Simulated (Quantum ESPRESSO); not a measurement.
**Refining one setting for Mg₃ZrO₄ (Pm-3m, 8 atoms in the cell)**

Mg$_{3}$ZrO$_{4}$ is modelled in the cubic space group Pm-3m (No. 221), Pearson symbol cP8. Conventional cell: a = 4.4488 Å, b = 4.4488 Å, c = 4.4488 Å, α = 90.00°, β = 90.00°, γ = 90.00°. Mg on 3c has 6 O at 2.224 Å (octahedral). Zr on 1a sees 6 O at 2.224 Å (octahedral). O1 on 3d is surrounded by 4 Mg at 2.224 Å and 2 Zr at 2.224 Å (octahedral). O2 on 1b is surrounded by 6 Mg at 2.224 Å (octahedral). (Neighbours: up to the widest gap in distance over summed covalent radii, below 1.35, at either atom; cation-cation and far metal-metal contacts left out.)

Method of the run: PBEsol, PseudoDojo standard norm-conserving (PBESOL) pseudopotentials (plane waves; Quantum ESPRESSO 7.5).

The starting cell comes from a database of computed structures (which also holds hypothetical and non-ambient phases and stackings), without a prior relaxation at this level. In the base run, with a pressure of about -6 GPa the cell is away from its equilibrium volume at this level.

Held fixed: occupations = smearing; smearing = marzari-vanderbilt; degauss = 0.019992 Ry; potentials = {Mg: Mg.upf, Zr: Zr.upf, O: O.upf}; K_POINTS = automatic 6 6 6 0 0 0; conv_thr = 1e-10 Ry; mixing_beta = 0.7.

ΔF is the free energy per atom less that of the last row (170 Ry).

The series runs over ecutwfc = 34 Ry; 42 Ry; 51 Ry; 59 Ry; 68 Ry; 76 Ry; 85 Ry; 98 Ry; 110 Ry; 128 Ry; 149 Ry; 170 Ry.

From which setting on does the energy stay within 5 meV/atom of the last one?

From ecutwfc = 76 Ry on; the one before it is off by 41 meV/atom.

From which setting on does the pressure stay within 0.05 GPa of the last one?

From ecutwfc = 85 Ry on; the one before it is off by 0.95 GPa. The value it settles on is -5.86 GPa at this level of theory and with the other settings as held.

```
ecutwfc  ΔF (meV/atom)  pressure (GPa)  plane waves  iterations
-------  -------------  --------------  -----------  ----------
34 Ry          15315.3         -596.02         2008          11
42 Ry           5507.5         -315.06         2800          11
51 Ry           1393.0         -121.44         3743          12
59 Ry            324.1          -42.94         4632          12
68 Ry             41.2          -12.75         5668          12
76 Ry              4.2           -6.81         6704          12
85 Ry             0.56           -5.88         7907          12
98 Ry             0.38           -5.86         9808          12
110 Ry            0.33           -5.86        11656          12
128 Ry            0.19           -5.86        14592          12
149 Ry            0.12           -5.86        18336          12
170 Ry            0.00           -5.86        22285          12
```
